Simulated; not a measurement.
# (Si,Ge)C: C$_{2}$GeSi

A 16-atom cell of (Si,Ge)C started in the zinc blende structure, site fractions Si 0.500, Ge 0.500, short-range order 0.00 in the first shell of the mixed sites (0 is random, a negative value favours unlike neighbours), space group R3m at the end, an ordered arrangement that its symmetry holds.

Methods: PBE (plane waves to 420 eV, PAW); PBE with spin-orbit coupling (plane waves to 420 eV, PAW); HSE06 (plane waves to 420 eV, PAW). Geometries and values that name no level are of the first. Values not marked SOC have no spin–orbit coupling; PBE gaps are too small against experiment. Its k-point mesh 4×4×4, Fermi–Dirac width 0.01 eV. HSE06 ran on meshes of its own (3×3×3); its edges and gaps are taken over the mesh and over extra points off it, mostly where PBE has its edges.

```
Item                                                                                      Result
--------------------------------------------------  --------------------------------------------
volume per atom                                                                         11.34 Å³
C–Ge bonds                                          1.974 Å on average, from 1.963 to 2.007 (16)
C–Si bonds                                          1.919 Å on average, from 1.885 to 1.930 (16)
PBE gap over the mesh and listed points off it                                           1.45 eV
HSE06 gap (3×3×3 mesh)                                                                   2.24 eV
PBE+SOC gap over the mesh and listed points off it                                       1.44 eV
```

```xyz
16
Lattice="0.0000 4.4929 4.4929 4.4929 0.0000 4.4929 4.4947 4.4947 -0.0018" Properties=species:S:1:pos:R:3 pbc="T T T"
Ge    -0.0033    -0.0033     0.0033
Si     2.2509     2.2509    -0.0045
Ge     2.2431    -0.0033     2.2497
Si     4.4974     2.2509     2.2420
Ge    -0.0033     2.2431     2.2497
Si     2.2509     4.4974     2.2420
Ge     2.2431     2.2431     4.4962
Si     4.4974     4.4974     4.4884
C      3.4020     3.4020     3.3373
C      5.5857     5.5857     3.4000
C      5.6485     3.4020     5.5837
C      7.8322     5.5857     5.6465
C      3.4020     5.6485     5.5837
C      5.5857     7.8322     5.6465
C      5.6485     5.6485     7.8302
C      7.8322     7.8322     7.8929
```
